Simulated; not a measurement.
```xyz
9
Lattice="17.0000 0.0000 0.0000 0.0000 19.0000 0.0000 0.0000 0.0000 2.6535" Properties=species:S:1:pos:R:3 pbc="T T T"
Pt     5.3649     9.5000     0.0000
Pt     6.7832     7.6801     1.3268
Pt     6.7832    11.3199     1.3268
Pt     8.5000     6.1346     0.0000
Pt     8.5000     9.5000     0.0000
Pt     8.5000    12.8654     0.0000
Pt    10.2168     7.6801     1.3268
Pt    10.2168    11.3199     1.3268
Pt    11.6351     9.5000     2.6535
```

Computed with PBE (plane waves to 420 eV, PAW). Mesh 1×1×22. No spin polarisation, so a magnetic state wasn't tested. One-dimensional cell, images about 11 Å apart. A model structure. Only distortions within the start's symmetry and period were free. Values not marked SOC lack spin–orbit coupling. Buckling under compression is shut out by symmetry and the short period.

Question: Say what this body is, and give its properties.

Answer: Bare Pt wire along [110], 9 atoms a period. An idealised model, cut from the bulk lattice.
largest distance between nuclei across the axis: 6.73 Å
energy over the bulk Pt: +820 meV/atom
PBE gap: none (under 0.01 eV)
crossings of the Fermi level between Γ and the zone edge (49 points): 13, each for both spins (ideal conductance 13 × 2e²/h)
work function (PBE): 5.47 eV
axial stiffness dF/dε: 223 nN
